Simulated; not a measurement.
Registries of Y-slab on GaSe (the planes next to the gap being Se below and Y above; layers strained to one cell); energies are over the lowest registry tried, which need not be among these:

A. antiparallel, shifted by (2/3,1/3), started at 2.9 Å; facing Y in the hollow above Ga, second Y layer over the hollow with no atom below
B. parallel, shifted by (1/3,2/3), started at 2.9 Å; facing Y atop Se
C. parallel, no shift, started at 2.9 Å; facing Y in the hollow above Ga, second Y layer over Se
D. antiparallel, shifted by (1/3,2/3), started at 2.9 Å; facing Y over the hollow with no GaSe atom below, second Y layer over Se

All values below come from PBE+D3(BJ) (plane waves to 420 eV, PAW). Scalar-relativistic, without spin–orbit coupling. A dipole correction is on.

**Question.** Order them by energy over the lowest registry, lowest first.

**Answer.** A (0.0 meV/Å²), C (2.7 meV/Å²), D (13.8 meV/Å²), B (40.4 meV/Å²)
